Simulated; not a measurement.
**PBE against r2SCAN: NaF, F on a Na site (antisite)**

The reference is a 16-atom supercell of NaF in the rock salt structure (space group Fm-3m, No. 225; a = 4.702 Å) at its relaxed geometry.

(Cell as relaxed with PBE.)

Levels (PAW): PBE (420 eV, without spin-orbit coupling); r2SCAN (500 eV, scalar-relativistic without spin-orbit coupling).

Each level relaxes its own structure.

Modification: one Na atom is replaced by F, atoms relaxed at fixed cell, starting from a slightly rattled geometry.

```tsv
quantity	PBE	r2SCAN
pressure	1.3 GPa	?
shift of the substituted atom off its lattice site	0.52 Å	?
largest displacement of a host atom from its site in the perfect cell	0.15 Å	?
```

Q: Given the PBE results, estimate those of r2SCAN.

A: 
- pressure, r2SCAN: 1.3 GPa
- shift of the substituted atom off its lattice site, r2SCAN: 0.55 Å
- largest displacement of a host atom from its site in the perfect cell, r2SCAN: 0.24 Å

PBE's largest displacement of a host atom from its site in the perfect cell lies 0.083 Å below r2SCAN's; the two agree on the pressure. Neither level is exact; r2SCAN is the comparison here, not a measurement.

The magnetic state is the one reached from the starting moments; the real material's order can differ, and small cells can't hold many antiferromagnetic ones. In so small a cell the defect repeats every few ångströms: this is an ordered compound, not a dilute defect. The mesh was chosen for an insulator and is coarse for the gapless case.
